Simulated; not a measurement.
CdS (model structure, started from the h-BN type, P6₃/mmc, No. 194, 4 atoms in the cell): properties by level of theory

```
level (code)         lattice constant a (Å)  lattice parameter c (Å)  enthalpy of formation (eV/atom)
-------------------  ----------------------  -----------------------  -------------------------------
PBE                     (withheld)                    5.833                           -0.569
PBEsol                       4.372               (withheld)                           -0.558
PBE-D3(BJ)                   4.389               (withheld)                           -0.565
```

Question: What belongs in the gaps?

Answer: 
- PBE, lattice constant a (Å): 4.432
- PBEsol, lattice parameter c (Å): 5.678
- PBE-D3(BJ), lattice parameter c (Å): 5.725

The program's density-functional and Hartree–Fock values are scalar-relativistic unless marked +SOC, with PAW data made under PBE.

Computed values are for the static lattice.

A model structure was made by putting elements into a prototype or built by hand; it is no filed structure, need not be a known phase, and can be a saddle point held by its symmetry.
